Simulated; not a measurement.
Data:

```yaml
crystal:
  lattice:
    - [-2.85122, 2.85122, 5.71801]
    - [2.85122, -2.85122, 5.71801]
    - [2.85122, 2.85122, -5.71801]
  atoms:
    - { symbol: Zn, position: [0.75000, 0.25000, 0.50000] }
    - { symbol: Zn, position: [0.00000, 0.00000, 0.00000] }
    - { symbol: Sn, position: [0.25000, 0.75000, 0.50000] }
    - { symbol: Sn, position: [0.50000, 0.50000, 0.00000] }
    - { symbol: P, position: [0.10273, 0.12500, 0.47773] }
    - { symbol: P, position: [0.64727, 0.62500, 0.52227] }
    - { symbol: P, position: [0.37500, 0.89727, 0.02227] }
    - { symbol: P, position: [0.87500, 0.35273, 0.97773] }
```

A single point on ZnSnP2, its geometry relaxed with PBE.

The values are results of PBE, spin-orbit coupling included, earlier PAW set, not measurements. Γ-centred 8×8×8 mesh, Fermi–Dirac width 0.05 eV.

### Question
Predict the width of the top valence band, valence-band top at Γ and pressure.

### Answer
- Width of the top valence band: 1.35 eV
- Valence-band top at Γ (three highest Kramers pairs, from the VBM): 0.00, 0.00, -0.08 eV
- Pressure: -0.3 kbar

Single points use the geometry relaxed with PBE. The levels and masses belong to the bands next to the band gap. Whether these cells are dynamically stable was not tested. The cell is ZnSnP₂ in the chalcopyrite structure (space group I-42d, No. 122).
